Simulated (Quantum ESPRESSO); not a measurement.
A self-consistent single point of a (110) slab of KHgF3 (cut from a parent of space group no. 65; 10 atoms in the cell) with Quantum ESPRESSO.

Method of the run: LDA (PZ), GBRV 1.5 ultrasoft (LDA) pseudopotentials (plane waves; Quantum ESPRESSO).

The change in words: vacuum of 30 angstrom (first run: 14 Å). Reference geometry:
```
CELL_PARAMETERS angstrom
      4.51900     0.00000     0.00000
      0.00000     4.51082     0.00000
      0.00000     0.00000    20.77851
ATOMIC_POSITIONS crystal
  F  0.10250 0.00000 0.33689
  F  0.60346 0.00000 0.44563
  F  0.60250 0.50000 0.33689
  F  0.10442 0.00000 0.55437
  F  0.60537 0.00000 0.66311
  F  0.60442 0.50000 0.55437
  Hg 0.60250 0.00000 0.33689
  Hg 0.60442 0.00000 0.55437
  K  0.10346 0.50000 0.44563
  K  0.10537 0.50000 0.66311
```

Reference input (self-consistent single point, DFT, LDA (PZ), plane waves, GBRV 1.5 ultrasoft (LDA) pseudopotentials): ecutwfc = 40 Ry; ecutrho = 200 Ry; occupations = smearing; smearing = fermi-dirac; degauss = 0.0036749 Ry; mixing_mode = local-TF; potentials = {F: f_lda_v1.4.uspp.F.UPF, Hg: hg_lda_v1.uspp.F.UPF, K: k_lda_v1.4.uspp.F.UPF}; K_POINTS = automatic 3 3 1 0 0 0; conv_thr = 1e-10 Ry; mixing_beta = 0.4. This run's input differs from it in these lines:

```diff
@@ -12,3 +12,3 @@
     B = 4.510817000
-    C = 20.778514000
+    C = 36.778533000
     cosAC = 0.00000000000
@@ -32,12 +32,12 @@
 ATOMIC_POSITIONS crystal
-F     0.102505000    0.000000000    0.336886000
-F     0.603461000    0.000000000    0.445629000
-F     0.602505000   -0.500000000    0.336886000
-F     0.104418000    0.000000000    0.554371000
-F     0.605374000    0.000000000    0.663114000
-F     0.604418000   -0.500000000    0.554371000
-Hg    0.602505000    0.000000000    0.336886000
-Hg    0.604418000    0.000000000    0.554371000
-K     0.103461000   -0.500000000    0.445629000
-K     0.105374000   -0.500000000    0.663114000
+F     0.102505000    0.000000000    0.407847000
+F     0.603461000    0.000000000    0.469282000
+F     0.602505000   -0.500000000    0.407847000
+F     0.104418000    0.000000000    0.530718000
+F     0.605374000    0.000000000    0.592153000
+F     0.604418000   -0.500000000    0.530718000
+Hg    0.602505000    0.000000000    0.407847000
+Hg    0.604418000    0.000000000    0.530718000
+K     0.103461000   -0.500000000    0.469282000
+K     0.105374000   -0.500000000    0.592153000
 K_POINTS automatic
```

The program printed (abridged):

```
     Self-consistent Calculation

     iteration #  1     ecut=    40.00 Ry     beta= 0.40

---- Real-time Memory Report at c_bands before calling an iterative solver
           805 MiB given to the printing process from OS
           254 MiB allocation reported by mallinfo(arena+hblkhd)
------------------

     negative rho (up, down):  3.076E-02 0.000E+00

     total energy              =    -620.34886440 Ry
     estimated scf accuracy    <      16.42317168 Ry

     iteration #  2     ecut=    40.00 Ry     beta= 0.40

---- Real-time Memory Report at c_bands before calling an iterative solver
   [... lines left out ...]
          1022 MiB given to the printing process from OS
           331 MiB allocation reported by mallinfo(arena+hblkhd)
------------------

     negative rho (up, down):  8.347E-04 0.000E+00

     total energy              =    -620.63080819 Ry
     estimated scf accuracy    <          1.1E-10 Ry

     iteration # 38     ecut=    40.00 Ry     beta= 0.40

---- Real-time Memory Report at c_bands before calling an iterative solver
          1022 MiB given to the printing process from OS
           331 MiB allocation reported by mallinfo(arena+hblkhd)
------------------

     negative rho (up, down):  8.332E-04 0.000E+00
     End of self-consistent calculation

     the Fermi energy is    -3.2420 ev

!    total energy              =    -620.63080819 Ry
     estimated scf accuracy    <          3.5E-11 Ry
     smearing contrib. (-TS)   =      -0.00003483 Ry
     internal energy E=F+TS    =    -620.63077337 Ry

     convergence has been achieved in  38 iterations

     negative rho (up, down):  8.332E-04 0.000E+00

     Forces acting on atoms (cartesian axes, Ry/au):

     atom    1 type  1   force =     0.00008971    0.00000000    0.00747218
     atom    2 type  1   force =    -0.00000141    0.00000000    0.00131383
     atom    3 type  1   force =    -0.00006182    0.00000000    0.00725589
     atom    4 type  1   force =     0.00001493    0.00000000    0.00157478
     atom    5 type  1   force =    -0.00006327    0.00000000    0.00677988
   [... lines left out ...]
     Total force =     0.035822     Total SCF correction =     0.000015
   [... lines left out ...]

     negative rho (up, down):  8.332E-04 0.000E+00
          total   stress  (Ry/bohr**3)                   (kbar)     P=      -12.73
  -0.00010163   0.00000000  -0.00000017          -14.95        0.00       -0.02
   0.00000000  -0.00009993   0.00000000            0.00      -14.70        0.00
  -0.00000017   0.00000000  -0.00005810           -0.02        0.00       -8.55

   JOB DONE.
```

The run converged in 38 iterations. Against the reference run the free energy rises by 1.2 meV/atom, the largest force goes from 0.785 to 0.831 eV/Å and the gap on the mesh goes from 0.580 to 0.679 eV. The full log also holds: “c_bands:  1 eigenvalues not converged”.

The starting cell comes from a database of computed structures (which also holds hypothetical and non-ambient phases and stackings), without a prior relaxation at this level. The slab is cut from that crystal, and its faces are unrelaxed. Its lattice was rescaled by up to half a per cent. Spin-orbit coupling is off. Spin polarisation is off, though cut faces can carry moments; a gap of a slab can lie between surface states. The two faces of this cut differ, and no dipole correction was used.

Cost on one core of a shared machine: roughly 6 min.
